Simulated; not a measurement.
Starting structure for the (110) surface of germanium, Br on every dangling bond (bottom of the slab: built like the top, H on every dangling bond, free).

```yaml
crystal:
  lattice:
    - [4.07294, 0.00000, 0.00000]
    - [0.00000, 5.76000, 0.00000]
    - [0.00000, 0.00000, 32.00000]
  atoms:
    - { symbol: Ge, position: [0.00000, 0.00000, 0.29337] }
    - { symbol: Ge, position: [0.50000, 0.75000, 0.29337] }
    - { symbol: Ge, position: [0.50000, 0.50000, 0.35701] }
    - { symbol: Ge, position: [0.00000, 0.25000, 0.35701] }
    - { symbol: Ge, position: [0.00000, 0.00000, 0.42065] }
    - { symbol: Ge, position: [0.50000, 0.75000, 0.42065] }
    - { symbol: Ge, position: [0.50000, 0.50000, 0.48429] }
    - { symbol: Ge, position: [0.00000, 0.25000, 0.48429] }
    - { symbol: Ge, position: [0.00000, 0.00000, 0.54793] }
    - { symbol: Ge, position: [0.50000, 0.75000, 0.54793] }
    - { symbol: Ge, position: [0.50000, 0.50000, 0.61157] }
    - { symbol: Ge, position: [0.00000, 0.25000, 0.61157] }
    - { symbol: Ge, position: [0.00000, 0.00000, 0.67521] }
    - { symbol: Ge, position: [0.50000, 0.75000, 0.67521] }
    - { symbol: H, position: [0.00000, 0.15737, 0.25331] }
    - { symbol: H, position: [0.50000, 0.59263, 0.25331] }
    - { symbol: Br, position: [0.00000, 0.12621, 0.74669] }
    - { symbol: Br, position: [0.50000, 0.62379, 0.74669] }
```

Level of theory: PBE (plane waves to 420 eV, PAW).

Slab: 18 atoms, 15.8 Å thick at the start with caps and adatoms; k 7x5x1, smearing 0.025 eV, dipole-corrected; 2 atoms held, the rest relaxed; symmetry of the start imposed; no spin, no spin-orbit, no U. Held atoms (counted from 1): 7, 8.

Problem. Which atoms move most when this structure relaxes, how far, and what energy is gained?

Solution. the energy falls by 0.18 eV. It is one candidate, not shown to be the stable structure of the face. Moves over a fifth of the largest (Å, atoms counted from 1):

| atom | Δx | Δy | Δz |
|---|---|---|---|
| Br17 | 0.00 | 0.06 | -0.23 |
| Br18 | 0.00 | -0.06 | -0.23 |
| Ge13 | 0.00 | -0.04 | -0.10 |
| Ge14 | 0.00 | 0.04 | -0.10 |
| H15 | 0.00 | -0.04 | 0.06 |
| H16 | 0.00 | 0.04 | 0.06 |
| Ge1 | 0.00 | -0.02 | 0.06 |
| Ge2 | 0.00 | 0.02 | 0.06 |

Path of the relaxation:

```tsv
step	E − E_final (eV)	largest force component (eV/Å)
1	0.181	0.927
2	0.032	0.336
3	0.017	0.357
4	0.000	0.028
5	0.000	0.004
```
